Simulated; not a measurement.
Step 1 of the relaxation of In on the Ga site in crystalline InGaZnO4 (ordered Ga and Zn layers), charge 0: positions (Å) and forces (eV/Å). Level of theory: PBE, PAW (plane waves to 420 eV). Γ-point k-points, no spin polarisation. The relaxation began from host sites, with small random moves.

```
189
Lattice="-5.0340 8.7191 0.0000 10.0680 0.0000 0.0000 0.0000 0.0000 -26.1112" Properties=species:S:1:pos:R:3:forces:R:3 pbc="T T T"
In    -0.0025    -0.0056    -0.0751    0.0374    0.1147    0.0538
In     1.6993     1.0148   -17.4570   -0.4567   -1.0133   -0.0412
In    -0.0002     1.9435    -8.7786    0.0924   -0.0624    0.0127
In     0.0213     0.0491   -20.5242    1.5138   -1.6966   -2.1150
Ga     1.6812     0.9612   -11.8511   -0.0570    0.1828    0.0799
Ga    -0.0043     1.9455    -3.1431    0.0546   -0.1529   -0.0108
Zn    -0.0013    -0.0078    -5.7170   -0.0435    0.0821    0.0669
Zn     1.6261     0.9972   -23.1300    0.2486   -0.3950   -0.4084
Zn    -0.0069     1.9346   -14.4215    0.0843    0.0517    0.0564
O     -0.0075     0.0046    -3.1633    0.1209   -0.0024   -0.0278
O      0.0082     0.0028    -7.7069   -0.0641    0.0233   -0.0237
O     -0.0340     0.0286   -18.6128    0.3214    0.0459    5.0320
O     -0.0147     0.0270   -22.5963    0.2824   -0.6245   -1.4228
O      1.6719     0.9625    -9.8665    0.0995    0.1148   -0.0518
O      1.6866     0.9712   -13.8403   -0.0799    0.0090   -0.0285
O      1.7259     0.9868   -20.6005    2.3577    1.5033    0.1762
O      1.6805     0.9656   -25.1087   -0.0042    0.0086   -0.3306
O      0.0064     1.9342    -1.1703   -0.0592    0.0327    0.0560
O      0.0045     1.9452    -5.1387   -0.0474   -0.1041   -0.0028
O     -0.0083     1.9375   -11.8619    0.1911    0.0161   -0.0245
O     -0.0089     1.9376   -16.4120   -0.0017    0.0108    0.0558
In     3.3573    -0.0015    -0.0729   -0.0968    0.0401    0.0063
In     5.0334     0.9621   -17.4951   -0.1937    0.0413    0.0516
In     3.3628     1.9355    -8.7799   -0.0610    0.0774   -0.0441
Ga     3.3466     0.0523   -20.5792    0.7878   -0.8118    0.0355
Ga     5.0293     0.9612   -11.8480    0.1095    0.1515    0.0380
Ga     3.3603     1.9411    -3.1367   -0.0415   -0.1025   -0.0489
Zn     3.3560     0.0072    -5.7181    0.0253   -0.0384    0.0997
Zn     5.0263     0.9662   -23.1240   -0.1106    0.0942   -0.0536
Zn     3.3634     1.9328   -14.4183   -0.0102    0.0211    0.0691
O      3.3635    -0.0040    -3.1646   -0.1710    0.1387    0.0280
O      3.3632    -0.0038    -7.7054   -0.0249    0.0441   -0.0641
O      3.4079     0.0133   -18.5994   -0.6442   -0.1501    0.0803
O      3.3168     0.0387   -22.5686    0.2954   -0.4025    0.1937
O      5.0422     0.9717    -9.8662   -0.0548   -0.0418   -0.0144
O      5.0334     0.9599   -13.8424    0.0598    0.1008   -0.0479
O      5.0317     0.9615   -20.5644    0.4379    0.1935   -0.2200
O      5.0362     0.9621   -25.1111   -0.0009    0.0279   -0.0835
O      3.3562     1.9303    -1.1597    0.0342    0.0397   -0.0223
O      3.3635     1.9326    -5.1374   -0.1238    0.0763    0.0332
O      3.3631     1.9431   -11.8659   -0.0789   -0.1322    0.0368
O      3.3566     1.9287   -16.4144    0.1886    0.1302    0.1523
In     6.7120    -0.0077    -0.0770    0.0694    0.2113    0.0118
In     8.3343     0.9766   -17.4682    0.8243   -0.4432   -0.1321
In     6.7181     1.9312    -8.7873   -0.0416    0.0833    0.0776
Ga     6.7469     0.0159   -20.5974   -0.4610   -0.3878    0.3937
Ga     8.3979     0.9720   -11.8504   -0.1018   -0.0198    0.1095
Ga     6.7048     1.9392    -3.1386    0.0769   -0.0993   -0.0755
Zn     6.7044     0.0043    -5.7149    0.0157   -0.0478    0.0837
Zn     8.4180     0.9448   -23.0728   -0.2325    0.3700   -0.7543
Zn     6.7081     1.9457   -14.4161    0.0169   -0.0805    0.0830
O      6.7037     0.0015    -3.1587    0.0999   -0.0280   -0.0007
O      6.7172    -0.0069    -7.7068   -0.0525    0.0461   -0.0390
O      6.6587     0.0203   -18.5539    0.5193   -0.1072   -0.5613
O      6.7269     0.0235   -22.5979   -0.2065   -0.3952    0.5766
O      8.3912     0.9740    -9.8615    0.0024   -0.0166   -0.1035
O      8.3957     0.9660   -13.8346   -0.1028    0.0907   -0.1380
O      8.4379     0.9332   -20.5625   -5.0725    3.2567   -0.2333
O      8.3971     0.9646   -25.1131   -0.0818    0.0358   -0.0450
O      6.7037     1.9365    -1.1681    0.0709    0.0027    0.0711
O      6.7074     1.9311    -5.1332    0.0909    0.0939   -0.0550
O      6.7155     1.9377   -11.8737   -0.0451   -0.0783    0.0217
O      6.7092     1.9387   -16.4215   -0.1520    0.1783    0.2643
In    -1.6832     2.9016    -0.0872    0.1027   -0.1309    0.0879
In     0.0026     3.8705   -17.4964    0.1005    0.2599    0.4071
In    -1.6729     4.8386    -8.7905   -0.0784    0.0829    0.0397
Ga    -1.6332     2.9438   -20.5376   -1.3801   -0.9715   -0.2817
Ga    -0.0067     3.8792   -11.8430    0.2201   -0.0923   -0.0086
Ga    -1.6709     4.8456    -3.1490   -0.1423   -0.0227    0.0405
Zn    -1.6734     2.9114    -5.7186   -0.0667   -0.1152    0.1116
Zn    -0.0057     3.8744   -23.1271    0.0402   -0.1286   -0.1411
Zn    -1.6853     4.8411   -14.4120    0.0562    0.0346   -0.0353
O     -1.6761     2.8998    -3.1675   -0.0931    0.1721    0.0564
O     -1.6738     2.9072    -7.7013   -0.0141   -0.0056   -0.1174
O     -1.6255     2.9184   -18.5459   -0.5374   -0.0759   -0.3928
O     -1.7062     2.9007   -22.5974    0.2935    0.1275    0.6729
O      0.0084     3.8722    -9.8674   -0.0301    0.0332   -0.0052
O     -0.0004     3.8801   -13.8335   -0.0528   -0.0685   -0.0400
O     -0.0163     3.8175   -20.5657    0.9562    0.6740   -0.0027
O     -0.0049     3.8681   -25.1192    0.0408    0.1033   -0.0626
O     -1.6805     4.8521    -1.1621    0.0282   -0.0965   -0.1004
O     -1.6737     4.8365    -5.1401   -0.0156    0.1113    0.0047
O     -1.6756     4.8358   -11.8625   -0.1031    0.1374   -0.0169
O     -1.6771     4.8516   -16.4082   -0.0559   -0.1473    0.0159
In     1.6812     2.9005    -0.0876   -0.0381    0.0031    0.0756
In     3.3488     3.8741   -17.4944    0.2371    0.4151    0.1458
In     1.6870     4.8445    -8.7852    0.0011    0.0383    0.0203
Ga     1.6634     2.8507   -20.5343    0.7442    1.0293   -0.3036
Ga     3.3607     3.8750   -11.8552    0.0283    0.0524    0.1250
Ga     1.6713     4.8380    -3.1430    0.1418    0.1624   -0.0486
Zn     1.6705     2.9047    -5.7080    0.1077   -0.0319   -0.0210
Zn     3.3578     3.8835   -23.1232   -0.0768   -0.2247    0.0495
Zn     1.6706     4.8394   -14.4142    0.0659    0.0284    0.0397
O      1.6763     2.9068    -3.1528    0.0840   -0.0251   -0.0485
O      1.6856     2.9100    -7.7061   -0.0103   -0.0362   -0.0392
O      1.7192     2.9006   -18.5292   -0.3810    0.0704   -0.7065
O      1.6695     2.8558   -22.5759   -0.0566    0.8847    0.4977
O      3.3570     3.8841    -9.8679    0.0403   -0.1072   -0.0290
O      3.3605     3.8676   -13.8390   -0.0195    0.0534   -0.1158
O      3.3638     3.8754   -20.5736   -0.4186   -0.7525    0.1007
O      3.3638     3.8745   -25.1123   -0.0554    0.0572   -0.0574
O      1.6706     4.8406    -1.1687    0.0430    0.0599    0.0976
O      1.6769     4.8361    -5.1415   -0.0346    0.0761    0.0673
O      1.6866     4.8418   -11.8637   -0.1088    0.0558   -0.0375
O      1.6770     4.8421   -16.4042    0.0249   -0.0087   -0.1588
In     5.0429     2.9049    -0.0811   -0.1544    0.0068   -0.0251
In     6.7061     3.8685   -17.4900    0.2075    0.1932    0.0506
In     5.0385     4.8362    -8.7850   -0.0618    0.1848   -0.0058
Ga     5.0403     2.9098   -20.5458   -0.0961   -0.1324   -0.1458
Ga     6.7152     3.8670   -11.8455   -0.1161    0.1045    0.0862
Ga     5.0322     4.8516    -3.1483   -0.0248   -0.1420    0.0793
Zn     5.0345     2.9001    -5.7063    0.0201    0.0387   -0.0272
Zn     6.7152     3.8783   -23.1280   -0.1493    0.0394   -0.0182
Zn     5.0305     4.8479   -14.4237   -0.0280    0.0108    0.1336
O      5.0343     2.8976    -3.1599   -0.0551    0.1808   -0.0038
O      5.0425     2.9094    -7.7099   -0.0228   -0.0828    0.0379
O      5.0343     2.9132   -18.5666    0.0665    0.0779   -0.0717
O      5.0355     2.9016   -22.5373    0.0365    0.1213   -0.0059
O      6.7160     3.8731    -9.8609    0.0193   -0.0508   -0.1473
O      6.7046     3.8770   -13.8362    0.0403   -0.0158   -0.0917
O      6.7109     3.8805   -20.5763    0.4546    0.0570    0.1398
O      6.7060     3.8685   -25.1174    0.0365    0.1193   -0.0175
O      5.0294     4.8412    -1.1722    0.0264    0.0081    0.0920
O      5.0311     4.8400    -5.1298    0.0643    0.0188   -0.1146
O      5.0375     4.8518   -11.8682    0.0224   -0.1250    0.0214
O      5.0272     4.8381   -16.4122   -0.0097   -0.0724   -0.1159
In    -3.3475     5.8138    -0.0845   -0.2066   -0.0361   -0.0331
In    -1.6763     6.7738   -17.4933    0.2203    0.3825    0.1619
In    -3.3556     7.7589    -8.7827   -0.0457   -0.1667   -0.0184
Ga    -3.3051     5.8133   -20.5830   -1.0764    0.2180    0.3723
Ga    -1.6853     6.7795   -11.8524    0.0743    0.0601    0.1285
Ga    -3.3528     7.7564    -3.1496   -0.0816   -0.0742    0.0847
Zn    -3.3490     5.8136    -5.7183   -0.0712   -0.0088    0.0340
Zn    -1.6825     6.7741   -23.1181    0.1328    0.3562   -0.0859
Zn    -3.3476     7.7497   -14.4196   -0.0674    0.0331    0.0420
O     -3.3630     5.8075    -3.1635    0.2116    0.1012   -0.0434
O     -3.3613     5.8084    -7.7150    0.0824    0.0369    0.0810
O     -3.3350     5.8546   -18.5349    0.0873   -0.5329   -0.6542
O     -3.3527     5.8723   -22.5516   -0.1383   -0.5720   -0.0071
O     -1.6863     6.7792    -9.8661    0.0902    0.0301   -0.1151
O     -1.6752     6.7901   -13.8409   -0.0293   -0.1338    0.0654
O     -1.6513     6.7396   -20.6028   -0.1760    0.7569    0.1328
O     -1.6839     6.7823   -25.1100    0.1014   -0.0362   -0.0271
O     -3.3583     7.7432    -1.1700    0.0262    0.0628    0.0278
O     -3.3555     7.7591    -5.1353    0.0101   -0.0978   -0.0501
O     -3.3646     7.7529   -11.8646    0.1204   -0.0566   -0.0407
O     -3.3589     7.7467   -16.4053    0.1118    0.2401   -0.1449
In    -0.0068     5.8146    -0.0873    0.0811   -0.0494    0.0338
In     1.6750     6.7890   -17.4932    0.0697    0.0039    0.0456
In    -0.0003     7.7513    -8.7764    0.0261   -0.0545   -0.1069
Ga    -0.0001     5.8041   -20.5488    0.3843    0.0213    0.0460
Ga     1.6868     6.7836   -11.8470   -0.0748   -0.0375   -0.0426
Ga    -0.0066     7.7542    -3.1389    0.1362    0.0093   -0.0729
Zn    -0.0010     5.8159    -5.7211    0.0385    0.0246    0.0578
Zn     1.6752     6.7766   -23.1272    0.0699   -0.0405    0.0727
Zn     0.0023     7.7457   -14.4091    0.0169    0.0083   -0.1405
O      0.0004     5.8215    -3.1636   -0.0200   -0.1366    0.0091
O     -0.0038     5.8141    -7.7173    0.0497   -0.0185    0.0376
O     -0.0022     5.8190   -18.5664    0.0037   -0.2891   -0.1701
O     -0.0054     5.8064   -22.5414    0.1550   -0.0997    0.0367
O      1.6858     6.7831    -9.8730   -0.0655    0.0162    0.0304
O      1.6752     6.7836   -13.8494    0.0736   -0.0441    0.1242
O      1.6917     6.7351   -20.5337   -0.4274    0.8332   -0.3026
O      1.6794     6.7900   -25.1140   -0.0507   -0.1600    0.0173
O     -0.0062     7.7552    -1.1693    0.0245   -0.0680    0.1652
O     -0.0059     7.7523    -5.1308    0.0230   -0.0548   -0.1305
O      0.0040     7.7584   -11.8661   -0.0739   -0.2054    0.0173
O     -0.0051     7.7543   -16.4192   -0.0398   -0.0753    0.1761
In     3.3561     5.8216    -0.0832    0.0437   -0.1575   -0.0901
In     5.0856     6.7514   -17.4949   -0.9124    0.8046   -0.0642
In     3.3527     7.7581    -8.7887    0.1786   -0.1631    0.0452
Ga     3.3473     5.7685   -20.5117    0.4802    0.6162   -0.4406
Ga     5.0282     6.7840   -11.8539    0.1013   -0.0469    0.1227
Ga     3.3590     7.7564    -3.1497   -0.1452   -0.0111    0.0345
Zn     3.3566     5.8039    -5.7143   -0.0111    0.0674    0.0547
Zn     5.0077     6.7288   -23.1093   -0.0669    0.4121   -0.0987
Zn     3.3569     7.7592   -14.4177    0.0188   -0.1086   -0.0405
O      3.3598     5.8202    -3.1584   -0.1684   -0.0573   -0.0274
O      3.3591     5.8161    -7.7014   -0.0078    0.0041   -0.1205
O      3.3254     5.8478   -18.6104    0.3005   -0.3884    1.1212
O      3.3405     5.7874   -22.4926    0.0053    0.1984   -0.4296
O      5.0419     6.7859    -9.8687   -0.1004   -0.0195   -0.0006
O      5.0425     6.7807   -13.8438   -0.0715    0.0237   -0.0519
O      5.0207     6.8056   -20.5158    0.4998   -3.6442   -0.3433
O      5.0382     6.7736   -25.1169   -0.0539   -0.0686    0.0996
O      3.3513     7.7574    -1.1619    0.0145   -0.0686   -0.0560
O      3.3493     7.7528    -5.1428    0.0300   -0.0327    0.0015
O      3.3625     7.7540   -11.8705   -0.0797    0.0246    0.0063
O      3.3482     7.7481   -16.4092    0.1514   -0.0592   -0.1549
```

The cell's energy here lies 2.25 eV above the relaxed end, reached after 6 steps.
